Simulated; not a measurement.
Cost and result by functional for the adsorption energy of CH3 on the 1x1 (100) surface of rock-salt TiC (cut with top plane C + Ti), one in a 2x2 cell, started at the site 'hollow C-C-Ti-Ti', in the program (plane waves, PAW). Single points on the PBE structure, on one kind of machine; costs are rough ratios of the slab run's core time (references not counted) to the cheapest single point. r2SCAN's cost holds its higher cutoff (500 against 420 eV). Differences are taken against r2SCAN for comparison alone: no measured value is at hand, so the table doesn't rank accuracy.

Host crystal: rock-salt TiC, a metal or without a clear band gap (PBE).

Set-up: 36 atoms, 6.6 Å thick at the start under the adsorbate (thin: gaps and levels are the slab's own); mesh 5x5x1; 0.1 eV smearing; dipole correction on; 16 atoms held, the rest relaxed; symmetry of the start imposed; no spin, no spin-orbit, no U, no dispersion correction. At the end it is bonded to C + 2 Ti. In PBE it is, or lies within 0.03 eV of, the lowest of the starts that converged. These notes are the PBE run's. Adsorption energies are against CH4(g) − ½ H2(g). A negative adsorption energy means that the adsorbate is more stable on the surface than in its reference.

| functional | relative cost | adsorption energy (eV) | less r2SCAN (eV) |
|---|---|---|---|
| RPBE | 1 | 0.79 | 0.41 |
| r2SCAN | 2 | 0.38 | 0.00 |
| PBE (the relaxed run's value) | – | 0.49 | 0.11 |

The values span 0.41 eV, while the single points' costs differ by a factor of roughly 2. Differences are of unrounded values.

The program is an electronic-structure code.
